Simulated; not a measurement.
**Effect of tensor shear ε_xy = +0.57 % on BeS**

Consider BeS in the zinc blende structure (space group F-43m, No. 216; a = 4.876 Å). Axes: x, y, z lie along the cube axes.

It is then changed as follows: a pure shear with ε_xy = ε_yx = 0.0057; the atoms relax in the strained cell.

The values are results of an electronic-structure code, PBE, PAW, cutoff 420 eV, spin-orbit coupling left out, not measurements. Settings: 12×12×12 k-points, 0.05 eV Fermi–Dirac smearing.

```tsv
quantity	base	changed	shift
volume per atom	14.49 Å³	14.49 Å³	0.00 Å³
energy relative to the base (free energy F)	0 meV/atom	+0.5 meV/atom	+0.5 meV/atom
pressure (mean of the normal stresses, compression positive)	0.00 GPa	0.01 GPa	+0.01 GPa
band gap	3.15 eV	3.10 eV	-0.05 eV
gap character	–	indirect, Γ → X	–
smallest direct gap	5.61 eV	5.52 eV	-0.09 eV
valence-band top at Γ (three highest levels, from the VBM)	0.00, 0.00, 0.00 eV	0.00, -0.04, -0.08 eV	–
stress (xx, yy, zz, yz, xz, xy; compression positive)	–	(0.01, 0.01, 0.00, 0.00, 0.00, -0.94) GPa	–
```

No phonon test of stability was made. k-point labels follow each cell's own Brillouin zone.
